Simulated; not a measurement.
Short convergence ladders for TaP (I4_1md, 4 atoms in the cell)

```
TaP
1.0
   -1.65751     1.65751     5.68359
    1.65751    -1.65751     5.68359
    1.65751     1.65751    -5.68359
Ta P
2 2
Direct
  0.74958   0.24958   0.50000
  0.99958   0.99958   0.00000
  0.16642   0.66642   0.50000
  0.41642   0.41642   0.00000
```

Base method: LDA (PW92), default PAW files made with PBE (plane waves).

Base settings: basis.ecutwfc = 420 eV; kpoints.mp_grid.grid = 12 12 12; hamiltonian.xc = lda; hamiltonian.pseudopotentials = {kind: paw} (the program's default PAW files); scf.occupations.method = fermi_dirac; scf.occupations.width = 0.1 eV.

Core times come from one kind of shared machine, to one figure; runs under 30 s give none.

**Zone-centre phonons against the mesh**

In this ladder: phonons.method = dfpt.

Frequencies are those of the unrelaxed cell, without the LO-TO term of polar crystals.

Only quantities that move along the ladder and can be compared are tabulated.

| kpoints.mp_grid.grid | highest zone-centre frequency (cm⁻¹) | lowest optical frequency (cm⁻¹) | core time / last (rough) |
|---|---|---|---|
| 4 4 4 | 397.9 | 136.5 | 0.09 |
| 5 5 5 | 394.7 | 139.4 | 0.1 |
| 6 6 6 | 398.1 | 139.9 | 0.2 |
| 9 9 9 | 400.3 | 140.8 | 0.5 |
| 11 11 11 | 400.7 | 141.0 | 1 |

Coarsest kpoints.mp_grid.grid that holds the lowest optical frequency within 1 cm⁻¹ of the last step, with all finer ones: 9 9 9; the step before is off by 1.1 cm⁻¹.

Coarsest kpoints.mp_grid.grid that holds the highest zone-centre frequency within 1 cm⁻¹ of the last step, with all finer ones: 9 9 9; the step before is off by 2.7 cm⁻¹.

**The force threshold of a relaxation**

On TaP (Imm2, 4 atoms in the cell): one atom moved by 0.15 angstrom.

In this ladder: relax = atoms.

The mesh stays at the base's, so the ladder's end is converged at best in this setting alone.

Only quantities that move along the ladder and can be compared are tabulated.

| relax.f_tol | largest force left (eV/Å) | relaxation steps | core time / last (rough) |
|---|---|---|---|
| 0.2 eV/Å | 0.0181 | 4 | 0.6 |
| 0.05 eV/Å | 0.0188 | 4 | 0.6 |
| 0.02 eV/Å | 0.0190 | 4 | 0.6 |
| 0.001 eV/Å | 0.0003 | 6 | 1 |

The three looser thresholds all stop after 4 steps, since the largest force is by then already below 0.02 eV/Å; only 0.001 eV/Å asks for more steps. The force left is set by where the relaxation stops, and isn't a property of the crystal that converges.

On the base run: the starting cell comes from a database of computed structures (which also holds hypothetical and non-ambient phases and stackings), without a prior relaxation at this level. Its lattice was rescaled by up to half a per cent. Spin polarisation is off. In the base run, with a pressure of about -6 GPa the cell is away from its equilibrium volume at this level.

Keys are those of the program.
